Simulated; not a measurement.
```yaml
crystal:
  lattice:
    - [4.68105, 0.00000, 0.00000]
    - [-2.34052, 4.05391, 0.00000]
    - [0.00000, 0.00000, 64.90299]
  atoms:
    - { symbol: Cd, position: [0.00000, 0.00000, 0.00028] }
    - { symbol: Se, position: [0.00000, 0.00000, 0.04161] }
    - { symbol: Cd, position: [0.33333, 0.66667, 0.05260] }
    - { symbol: Se, position: [0.33333, 0.66667, 0.09396] }
    - { symbol: Cd, position: [0.66667, 0.33333, 0.10486] }
    - { symbol: Se, position: [0.66667, 0.33333, 0.14624] }
    - { symbol: Cd, position: [0.00000, 0.00000, 0.15713] }
    - { symbol: Se, position: [0.00000, 0.00000, 0.19852] }
    - { symbol: Cd, position: [0.33333, 0.66667, 0.20940] }
    - { symbol: Se, position: [0.33333, 0.66667, 0.25081] }
    - { symbol: Cd, position: [0.66667, 0.33333, 0.26168] }
    - { symbol: Se, position: [0.66667, 0.33333, 0.30309] }
    - { symbol: Cd, position: [0.00000, 0.00000, 0.31396] }
    - { symbol: Se, position: [0.00000, 0.00000, 0.35538] }
    - { symbol: Cd, position: [0.33333, 0.66667, 0.36623] }
    - { symbol: Se, position: [0.33333, 0.66667, 0.40766] }
    - { symbol: Cd, position: [0.66667, 0.33333, 0.41849] }
    - { symbol: Se, position: [0.66667, 0.33333, 0.45994] }
    - { symbol: Cd, position: [0.00000, 0.00000, 0.47081] }
    - { symbol: Te, position: [0.00000, 0.00000, 0.51504] }
    - { symbol: Cd, position: [0.33333, 0.66667, 0.52968] }
    - { symbol: Te, position: [0.33333, 0.66667, 0.57379] }
    - { symbol: Cd, position: [0.66667, 0.33333, 0.58852] }
    - { symbol: Te, position: [0.66667, 0.33333, 0.63261] }
    - { symbol: Cd, position: [0.00000, 0.00000, 0.64736] }
    - { symbol: Te, position: [0.00000, 0.00000, 0.69144] }
    - { symbol: Cd, position: [0.33333, 0.66667, 0.70620] }
    - { symbol: Te, position: [0.33333, 0.66667, 0.75027] }
    - { symbol: Cd, position: [0.66667, 0.33333, 0.76503] }
    - { symbol: Te, position: [0.66667, 0.33333, 0.80909] }
    - { symbol: Cd, position: [0.00000, 0.00000, 0.82385] }
    - { symbol: Te, position: [0.00000, 0.00000, 0.86790] }
    - { symbol: Cd, position: [0.33333, 0.66667, 0.88268] }
    - { symbol: Te, position: [0.33333, 0.66667, 0.92672] }
    - { symbol: Cd, position: [0.66667, 0.33333, 0.94151] }
    - { symbol: Te, position: [0.66667, 0.33333, 0.98553] }
```

These are PBE (plane waves to 420 eV, PAW) values and carry that method's errors. Spin–orbit coupling is left out; with elements this heavy it can move edges by tenths of an eV. Its k-point mesh 6×6×1, Fermi–Dirac width 0.01 eV.

Question: This cell holds two materials in layers. Name them, and give its gap.

Answer: A (111) superlattice of 9 double layers of CdSe and 9 of CdTe (both in the zinc blende type), in-plane lattice that of CdTe; the cell holds Cd18Se9Te9 (CdSe held in this type, which need not be the stable form).
- strain of bulk CdSe held on this lattice, in plane and along the normal = +6.84 %, then -5.11 %
- PBE gap of the superlattice over the mesh and listed points off it = 0.08 eV
- slope of the mean potential energy in CdSe = -0.8 MV/cm × e
- slope of the mean potential energy in CdTe = +0.8 MV/cm × e
